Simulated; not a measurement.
# CdSe, response to strain

The parent structure is CdSe in the zinc blende structure (space group F-43m, No. 216; a = 6.0818 Å). Axes: x, y, z lie along the cube axes.

Strains are applied to the cell and any free atomic positions relax; under biaxial strain the out-of-plane vector relaxes too.

Level of theory: PBEsol (plane waves to 420 eV, PAW, spin-orbit coupling left out).

Candidates:
(a) isotropic strain −1.98 %
(b) isotropic strain +4.09 %
(c) biaxial strain −3.74 %, plane normal [111], relaxed out of plane
(d) biaxial strain +4.23 %, plane normal [001], relaxed out of plane

Notes on the quantities. energy relative to the base: free energy F.

Task: Order them by energy relative to the base, lowest first.

Result: (d) biaxial strain +4.23 %, plane normal [001], relaxed out of plane (+12 meV/atom), (a) isotropic strain −1.98 % (+17 meV/atom), (c) biaxial strain −3.74 %, plane normal [111], relaxed out of plane (+21 meV/atom), (b) isotropic strain +4.09 % (+59 meV/atom)

No phonon test of stability was made.

The program is an electronic-structure code.
